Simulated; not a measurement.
Strongest site found for several adsorbates on hexagonal WC (0001) (W on top).

Host crystal: hexagonal WC, a metal or without a clear band gap (PBE).

Calculation: PBE (plane waves to 420 eV, PAW).

Counted are starts at which the adsorbate stayed whole and on top. Thin slabs; no dispersion, zero-point or thermal terms; negative values mean that the adsorbate is more stable on the surface than in its reference, so a positive value against a bulk metal doesn't mean that a free atom wouldn't bind.

| adsorbate, area an adsorbate | reference | bonded to | E_ads (eV) | shortest bond to the host (Å) |
|---|---|---|---|---|
| N, 15 Å² | ½ N2(g) | 3 W | ___ | ___ |
| Mg, 30 Å² | an atom of hcp Mg | 3 W | ___ | ___ |
| Hf, 30 Å² | an atom of hcp Hf | 3 W | 1.17 | 2.73 |
| N, 30 Å² | ½ N2(g) | 3 W | -1.94 | 2.02 |
| O, 30 Å² | ½ O2(g) | 3 W | -4.55 | ___ |

Problem. Some entries are withheld; supply them.

Solution. 
- N, 15 Å², E_ads (eV): -1.70
- N, 15 Å², shortest bond to the host (Å): 1.95
- Mg, 30 Å², E_ads (eV): 0.04
- Mg, 30 Å², shortest bond to the host (Å): 2.91
- O, 30 Å², shortest bond to the host (Å): 2.07
